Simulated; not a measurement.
Step 1 of the relaxation of O on the Se site in chalcopyrite CuGaSe2, charge 0: positions (Å) and forces (eV/Å). All values below come from PBE, PAW (plane waves to 420 eV). 2×2×2 shifted k-points, no spin polarisation. The relaxation began from host sites, with small random moves.

```
64
Lattice="11.3397 0.0000 0.0000 0.0000 11.3397 0.0000 0.0000 0.0000 11.2672" Properties=species:S:1:pos:R:3:forces:R:3 pbc="T T T"
Cu    -0.0369    -0.0288     0.0375    0.4868    0.4855    0.1213
Cu     0.0226     2.8884     2.8318    0.3200   -0.5735   -0.1243
Cu     2.8388    -0.0059     8.4560    0.0255    0.0642   -0.0725
Cu     2.8368     2.8265     5.6361    0.0840   -0.0631    0.0733
Ga    -0.0009    -0.0084     5.6367    0.1192   -0.0142    0.0856
Ga    -0.0041     2.8306     8.4571    0.0197    0.1034   -0.1308
Ga     2.8313    -0.0483     2.7814   -1.2629    1.4874   -0.7545
Ga     2.8114     2.8069    -0.0476   -0.8552   -0.7924    1.4024
O      1.3667     1.3621     1.4252    1.4371   -0.0703   -0.0582
Se     1.4643     4.2216     4.2625   -0.2405   -0.0762   -0.2758
Se     1.4224     4.2807     9.8623   -0.1965    0.0924   -0.0510
Se     1.4553     1.4218     7.0493   -0.0457   -0.0698   -0.0114
Se     4.2232     4.2460     7.0391   -0.0202   -0.0237    0.0814
Se     4.2507     1.3751     9.8636    0.0311   -0.1624   -0.0224
Se     4.2461     1.4467     4.2283   -0.1234   -0.0596   -0.2074
Se     4.2862     4.2508     1.4172   -0.2202   -0.2152   -0.1101
Cu    -0.0025     5.6784    -0.0008   -0.0836   -0.1135    0.0442
Cu    -0.0043     8.5126     2.8177   -0.0214    0.0154   -0.0275
Cu     2.8329     5.6672     8.4420    0.0090   -0.0032   -0.0053
Cu     2.8278     8.4993     5.6344    0.0537    0.0436   -0.0293
Ga     0.0035     5.6779     5.6356   -0.0449   -0.1470   -0.0202
Ga    -0.0068     8.5038     8.4446   -0.0400   -0.0048   -0.0740
Ga     2.8266     5.6714     2.8136    0.0862   -0.0218    0.0124
Ga     2.8390     8.5042     0.0080   -0.0634   -0.0483   -0.1401
Se     1.3757     7.0844     1.4033   -0.0143    0.0765    0.0429
Se     1.4185     9.8905     4.2169   -0.0581   -0.0918    0.0570
Se     1.4382     9.9309     9.8089   -0.1583    0.2734    0.5380
Se     1.4495     7.0889     7.0336    0.0217   -0.0036    0.0824
Se     4.2183     9.9282     7.0487    0.0035   -0.0513   -0.0701
Se     4.2538     7.0435     9.8579   -0.0049    0.0435    0.0476
Se     4.2582     7.1153     4.2256   -0.0441    0.0520   -0.0036
Se     4.2853     9.9294     1.4135    0.1390   -0.1580   -0.2112
Cu     5.6702    -0.0061     0.0066    0.0444    0.0382    0.0007
Cu     5.6677     2.8341     2.8255   -0.0006    0.0063    0.0105
Cu     8.5049    -0.0051     8.4578   -0.0397    0.0310   -0.0579
Cu     8.5010     2.8321     5.6413    0.0177   -0.0115   -0.0564
Ga     5.6700     0.0061     5.6402   -0.0561   -0.0625   -0.0703
Ga     5.6767     2.8322     8.4555   -0.0342    0.0656   -0.0213
Ga     8.5010    -0.0019     2.8088   -0.1310    0.1746    0.2681
Ga     8.5106     2.8320    -0.0062   -0.0592    0.1226    0.1624
Se     7.0586     1.4208     1.4139   -0.0635    0.0255   -0.0264
Se     7.0847     4.2249     4.2296    0.0282   -0.0683    0.0119
Se     7.0838     4.2824     9.8655    0.0128    0.0706   -0.0128
Se     7.1146     1.4208     7.0386    0.0630   -0.0261    0.0701
Se     9.8858     4.2472     7.0348    0.0524    0.0956    0.0483
Se     9.8883     1.4236     9.8310    0.3547   -0.3822    0.2759
Se     9.9218     1.4060     4.2633    0.0727    0.3527   -0.3734
Se     9.9576     4.2149     1.4552    0.0684    0.1536   -0.2988
Cu     5.6682     5.6663     0.0081   -0.0226   -0.0307   -0.0155
Cu     5.6744     8.4972     2.8149    0.0098    0.0351    0.0570
Cu     8.5001     5.6771     8.4479    0.0108   -0.0527   -0.0029
Cu     8.4982     8.5060     5.6275    0.0192   -0.0137    0.0248
Ga     5.6664     5.6625     5.6376    0.0453    0.0643    0.0076
Ga     5.6649     8.5089     8.4567    0.0161   -0.0104   -0.0141
Ga     8.5035     5.6742     2.8245    0.0444   -0.0842    0.0146
Ga     8.5025     8.4988     0.0064    0.0400    0.1496    0.0268
Se     7.0477     7.0802     1.4115    0.0062    0.0238   -0.0212
Se     7.0871     9.8950     4.2298   -0.0605   -0.0388   -0.0278
Se     7.0864     9.9659     9.8605   -0.0038   -0.0802    0.0318
Se     7.1160     7.0894     7.0482    0.0019    0.0098   -0.0439
Se     9.8826     9.9299     7.0429    0.0140   -0.1183    0.0264
Se     9.9218     7.0604     9.8547   -0.0173   -0.0892    0.0683
Se     9.9297     7.1172     4.2250   -0.0463    0.0885   -0.0114
Se     9.9297     9.9685     1.4350    0.2735   -0.4122   -0.2398
```

The cell's energy here lies 1.91 eV above the relaxed end, reached after 9 steps.
